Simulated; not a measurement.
Consider BaS in the rock salt structure (space group Fm-3m, No. 225).

```yaml
crystal:
  lattice:
    - [0.00000, 3.21440, 3.21440]
    - [3.21440, 0.00000, 3.21440]
    - [3.21440, 3.21440, 0.00000]
  atoms:
    - { symbol: Ba, position: [0.00000, 0.00000, 0.00000] }
    - { symbol: S, position: [0.50000, 0.50000, 0.50000] }
```

Cartesian axes are those of the cell as printed.

The values are results of an electronic-structure code, PBE, PAW, cutoff 420 eV, spin-orbit coupling left out, not measurements.

One thing is altered: uniaxial strain ε_zz = +1.00 %, all other strain components held at zero, atoms relaxed at fixed cell.

### Question
Predict the stress tensor and what it implies for the stiffness.

### Answer
Stress of the strained cell less that of the base (GPa, compression positive):
```
  -0.17    0.00    0.00
   0.00   -0.17    0.00
   0.00    0.00   -0.84
```

Then −Δσ_ii/ε with ε = 0.0100 gives relaxed-ion elastic constants: C33 ≈ 84 GPa.

Stability against distortions was not tested.
